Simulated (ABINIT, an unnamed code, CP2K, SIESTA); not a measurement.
**One structure in several programs: CsI (P1, 2 atoms in the cell)**

Band-structure calculation.

```yaml
crystal:
  lattice:
    - [4.66521, 0.00000, 0.00000]
    - [0.00000, 4.66521, 0.00000]
    - [0.00000, 0.00000, 4.66521]
  atoms:
    - { symbol: Cs, position: [0.99723, 0.00291, 0.00239] }
    - { symbol: I, position: [0.50277, 0.49710, 0.49761] }
```

Shared settings, as the unnamed code writes them: kpoints.mp_grid.grid = 5 5 5; scf.occupations.method = fixed. Potentials and cutoffs stand in the table.

```json
[
 {"code": "SIESTA", "model": "GGA PBE, numerical atomic orbitals DZP, PseudoDojo PBE standard norm-conserving potentials (rewritten from UPF to PSML)", "gap along the path (eV)": "3.51", "smallest direct gap (eV)": "3.61", "cutoff": "grid 300 Ry"},
 {"code": "unnamed code", "model": "PBE, PAW files", "gap along the path (eV)": "3.69", "smallest direct gap (eV)": "3.78", "cutoff": "default"},
 {"code": "CP2K", "model": "PBE, GPW, DZVP-MOLOPT-SR-GTH basis, GTH-PBE potentials (GTH_POTENTIALS)", "gap along the path (eV)": "3.65", "smallest direct gap (eV)": "3.76", "cutoff": "grid 500 Ry"},
 {"code": "ABINIT", "model": "PBE, norm-conserving pseudopotentials (PseudoDojo nc-sr-05 PBE standard)", "gap along the path (eV)": "3.68", "smallest direct gap (eV)": "3.78", "cutoff": "35 Ha"}
]
```

On the unnamed code's run: spin-orbit coupling is off.

The spread over the programs that give each value: gap along the path within 0.18 eV; smallest direct gap within 0.17 eV.

SIESTA and CP2K use small atom-centred bases, whose incompleteness enters pressures, forces and empty levels differently from a plane-wave cutoff.

In the gap along the path, SIESTA stands apart from the plane-wave programs.

The starting cell comes from a database of computed structures (which also holds hypothetical and non-ambient phases and stackings), without a prior relaxation at this level. Its atoms were displaced at random from the sites of space group no. 221.

Left out of this page: Quantum ESPRESSO (not drawn, or without a comparable value); GPAW (unsound by tests on forces, stress, charge or solver warnings).

Keys are those of the unnamed code.
